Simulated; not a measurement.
## MgSe (P6₃mc, No. 186, 4 atoms in the cell; start mp-1018040; a measured phase of this formula has another space group)

Method: r²SCAN+SOC (plane waves, PAW).

Run with plane-wave cutoff 560 eV, 12×12×6 k mesh (along the axes of the cell as run), Fermi–Dirac smearing 0.01 eV, PAW data made under PBE.

Cell (relaxed with PBEsol):

```cif
data_Mg2Se2
_chemical_formula_sum 'Mg2 Se2'
_space_group_name_H-M_alt 'P63mc'
_space_group_IT_number 186
_space_group_name_Hall 'P 6c -2c'
_cell_length_a 4.21934
_cell_length_b 4.21934
_cell_length_c 6.78460
_cell_angle_alpha 90.000
_cell_angle_beta 90.000
_cell_angle_gamma 120.000
loop_
_atom_site_label
_atom_site_type_symbol
_atom_site_symmetry_multiplicity
_atom_site_Wyckoff_symbol
_atom_site_fract_x
_atom_site_fract_y
_atom_site_fract_z
_atom_site_occupancy
Mg1 Mg 2 b 0.66667 0.33333 0.49766 1
Se1 Se 2 b 0.33333 0.66667 0.37734 1
```

For MgSe (P6₃mc, No. 186, 4 atoms in the cell; start mp-1018040; a measured phase of this formula has another space group), the band gap is 3.27 eV (direct).

Note: cell and atoms aren't relaxed at this level (pressure 0.3 GPa).

Computed values are for the static lattice.

A start named mp-… is a Materials Project structure, which need not be a measured phase.
